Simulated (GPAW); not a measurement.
Several settings converged on a (001) slab of TaS2 (cut from a parent of space group no. 164; 3 atoms in the cell)

```
CELL_PARAMETERS angstrom
      3.39301     0.00000     0.00000
     -1.69650     2.93843     0.00000
      0.00000     0.00000    17.04032
ATOMIC_POSITIONS crystal
  Ta 0.00000 0.00000 0.50000
  S  0.66667 0.33333 0.41079
  S  0.33333 0.66667 0.58921
```

Base method: PBEsol, real-space grid, GPAW PAW datasets PBEsol (made by gpaw-setup) in GPAW.

Base settings: mode = fd; h = 0.18 Å; xc = PBEsol; kpts = 5 5 1; mesh shift (steps) = 0 0 0; occupations.name = methfessel-paxton; occupations.width = 0.1 eV; occupations.order = 0; nbands = -9; convergence.density = 1e-05 e/electron.

**The vacuum**

The mesh stays at the base's, so the ladder's end is converged at best in this setting alone.

Only quantities that move along the ladder and can be compared are tabulated.

```tsv
vacuum between outermost atoms (Å)	free energy less the last step's (meV/atom)	largest difference of a force vector from the last step's (eV/Å)
3.0	-15.84	0.151
4.0	9.92	0.029
5.0	7.34	0.066
6.0	2.22	0.018
7.0	0.56	0.013
10.0	0.71	0.031
14.0	-0.10	0.101
20.0	0.19	0.023
30.0	0.00	0.000
```

Smallest vacuum between outermost atoms (Å) that holds the forces within 0.02 eV/Å: not settled: the last two steps still differ by 0.023 eV/Å, over half the tolerance, so the ladder does not show it. Changing the cell's height also moves the atoms against the real-space grid, so the uneven force differences at large vacuum (0.101 eV/Å at 14 Å) are most likely grid noise (the egg-box effect), not an effect of the vacuum.

Smallest vacuum between outermost atoms (Å) that holds the free energy within 5 meV/atom of the last step, with all finer ones: 6.0; the step before is off by 7.3 meV/atom.

**The k-point mesh**

Only quantities that move along the ladder and can be compared are tabulated.

```csv
kpts,free energy less the last step's (meV/atom),largest difference of a force vector from the last step's (eV/Å)
2 2 1,377.20,0.714
3 3 1,29.40,0.056
4 4 1,-17.33,0.040
5 5 1,-10.40,0.105
7 7 1,13.90,0.036
10 10 1,-2.01,0.006
13 13 1,0.93,0.013
18 18 1,-0.74,0.005
21 21 1,0.00,0.000
```

Coarsest kpts that holds the free energy within 5 meV/atom of the last step, with all finer ones: 10 10 1; the step before is off by 14 meV/atom.

Coarsest kpts that holds the forces within 0.02 eV/Å of the last step, with all finer ones: 10 10 1; the step before is off by 0.036 eV/Å.

**The real-space grid spacing**

The mesh stays at the base's, so the ladder's end is converged at best in this setting alone.

Only quantities that move along the ladder and can be compared are tabulated.

| h | free energy less the last step's (meV/atom) | largest difference of a force vector from the last step's (eV/Å) |
|---|---|---|
| 0.255 Å | 151.37 | 0.102 |
| 0.232 Å | 143.20 | 0.017 |
| 0.215 Å | 131.93 | 0.109 |
| 0.195 Å | 31.03 | 0.004 |
| 0.18 Å | 27.24 | 0.070 |
| 0.164 Å | 26.06 | 0.001 |
| 0.147 Å | 6.12 | 0.000 |
| 0.127 Å | 0.00 | 0.000 |

Coarsest h that holds the forces within 0.02 eV/Å of the last step, with all finer ones: 0.164 Å; the step before is off by 0.070 eV/Å. The forces don't converge smoothly, since they also depend on where the atoms fall between grid points.

Coarsest h that holds the free energy within 5 meV/atom: not settled: the last two steps still differ by 6.1 meV/atom, over half the tolerance, so the ladder does not show it.

On the base run: the starting cell comes from a database of computed structures (which also holds hypothetical and non-ambient phases and stackings), without a prior relaxation at this level. The slab is cut from that crystal, and its faces are unrelaxed. Its lattice was rescaled by up to half a per cent. Spin polarisation is off; with an odd number of electrons in the cell that forces a metal, and a magnetic state may lie lower. Without a gap this mesh is coarse (it stands for a supercell whose shortest in-plane vector is 17 Å).
